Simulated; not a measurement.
Base system: MoS$_{2}$ in the 2H-MoS2 type structure (space group P6_3/mmc, No. 194; a = 3.173 Å, c = 12.437 Å; layered, stacked along the Cartesian z axis).

Levels (PAW, earlier PAW set): r2SCAN+rVV10 (500 eV, scalar-relativistic without spin-orbit coupling); HSE06 (420 eV, no spin-orbit coupling).

Its gap is 1.01 eV with r2SCAN+rVV10 and 1.47 eV with HSE06.

Perturbation: the layers are restacked (one layer a cell, next layer not shifted, start P-6m2; a/√3 is a third of the long diagonal of a hexagonal layer's cell, and shifts in brackets are in units of the in-plane vectors) and relaxed.

With r2SCAN+rVV10 the gap becomes 1.34 eV.

Task: If the HSE06 correction stayed the same, what would the HSE06 gap be, and what does the HSE06 run give?

Result: A rigid correction of +0.46 eV gives 1.80 eV. The HSE06 run gives 1.76 eV. The difference of 0.04 eV is too small to show that the correction itself changes: with r2SCAN+rVV10 the base's conduction band minimum lies between K and Γ, at a point that the HSE06 mesh misses, so the base's HSE06 gap (taken at K) may be too high.

Single points use the geometry relaxed with r2SCAN+rVV10. HSE06 gaps are upper bounds (no full band path). No phonon test of stability was made.
